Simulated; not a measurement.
For RhSi2 (model structure, started from the AlB2 type, P6/mmm, No. 191, 3 atoms in the cell), PBEsol (PAW) gives:

| Item | Value |
|---|---|
| lattice parameter a | 4.190 Å |
| c axis length | 2.658 Å |
| enthalpy of formation | 0.055 eV/atom |

Task: What does PBE-D3(BJ) (PAW) give for the same quantities?

Result: 
- lattice constant a: 4.174 Å (decreases by 0.4 %)
- lattice parameter c: 2.658 Å (hardly moves)
- formation enthalpy: 0.036 eV/atom (falls by 0.019 eV/atom)

Changes are worked out from the printed values.

Unless a cell is named, each level is at its own relaxed cell (PBEsol 13.47, PBE-D3(BJ) 13.37 Å³/atom).

The program's density-functional and Hartree–Fock values are scalar-relativistic unless marked +SOC, with PAW data made under PBE.

A model structure was made by putting elements into a prototype or built by hand; it is no filed structure, need not be a known phase, and can be a saddle point held by its symmetry.
